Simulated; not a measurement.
CdF2: strain along the normal

CdF2 (fluorite, Fm-3m, 13.005 Å³/atom at rest) under an equal strain ε in the (001) plane with the normal axis free, as in a coherent film. PBEsol in a plane-wave DFT program (PAW, default set), 420 eV, 11×11×11 Γ-centred mesh, Fermi-Dirac smearing 0.05 eV; ions are relaxed within the symmetry of each cell.

Here s stands for strain and y for normal strain.

| strain (%) | normal strain (%) |
|---|---|
| -3.00 | ? |
| -1.50 | 1.22 |
| -1.00 | 0.80 |
| -0.50 | 0.39 |
| 0.00 | 0.00 |
| 0.50 | -0.39 |
| 1.00 | -0.76 |
| 1.50 | -1.12 |

Task: Fit y against s with a straight line, and predict the withheld value at s = -3.00.

Result: Means: s 0, y 0.020. About the means, the sum of products is -5.4600 and the sum of squares of s is 7.0000; the slope is their ratio. Least squares gives y = 0.020 - 0.7800·s. Residuals (row less fit): 0.030, 0.000, -0.020, -0.020, -0.020, 0.000, 0.030; standard error 0.024 (degrees of freedom: 5). The slope, -0.78 ± 0.01, is the elastic response of the normal axis, −2C12/C11 for this plane. At the withheld row, y = 0.020 - 0.7800 × (-3.0) = 2.360%. The calculation gives 2.53%, 0.170% above the prediction (4.7 % of the range of y with the withheld row included). The row lies outside the fitted rows, so this is an extrapolation. From the scatter of the fitted rows alone, a prediction at this place has a standard error of 0.038%, so the miss is 4.5 times that.

One order more, fitted to all 13 runs of the series, follows each within 0.01, so the miss is the next term of a smooth law. Rows are the converged runs of the series near zero and its far end; series whose fitted rows scatter by over a few per cent of the range, as at a crossing or softening among them, aren't shown in this form. Most that stay on the fit to the last digits aren't either.
